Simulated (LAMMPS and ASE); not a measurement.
Interatomic potentials scored against PBE on 6 thermal frames of Se melt or glass, 64 atoms, from CHGNet MD at 440 K and 0 GPa (started from the melt; by its diffusion the run was liquid). The cubic cell had swelled from 12.7 to 14.8 Å a side, so the frames are far less dense than real liquid selenium.

Reference: DFT, PBE, plane waves, the unnamed code's soft norm-conserving pseudopotentials, run with the unnamed code without spin polarization at one k-point, whose own sampling error enters the misses (most for metals); rms force 1.04 eV/Å, static pressure 1.6 GPa, which carries the basis error of a finite cutoff. Potentials ran in LAMMPS and ASE. The frames were drawn by MD with CHGNet 0.3.0, so they lie where that potential goes, which can favour it. The MPtrj networks were trained on PBE and PBE+U, and their training set holds relaxations of crystals, many of these compositions among them. Potentials trained on another functional, or fitted to measurement, also carry the gap between that and the reference.

- CdTeZnSeHgS0.sw: classical MD, LAMMPS pair style sw, file CdTeZnSeHgS0.sw (outside the ground it was made for)
- CHGNet r2SCAN: CHGNet transfer-learned on r2SCAN data
- CHGNet 0.3.0: CHGNet 0.3.0, trained on MPtrj (PBE and PBE+U)
- SevenNet-0: SevenNet-0, trained on MPtrj
- SevenNet-l3i5: SevenNet-l3i5, trained on MPtrj
- bond-order CdTeSe.bop.table: classical MD, LAMMPS pair style bop, file CdTeSe.bop.table (outside the ground it was made for)
- fitted Lennard-Jones: Lennard-Jones 12-6 pair potential, with sigma and epsilon fitted to these very forces

### Question
Order CdTeZnSeHgS0.sw, CHGNet r2SCAN, CHGNet 0.3.0, SevenNet-0, SevenNet-l3i5 by rms force difference from PBE on these frames, lowest first.

### Answer
SevenNet-l3i5 (0.47 eV/Å), SevenNet-0 (0.66 eV/Å), CHGNet 0.3.0 (0.94 eV/Å), CHGNet r2SCAN (1.1 eV/Å), CdTeZnSeHgS0.sw (16 eV/Å)
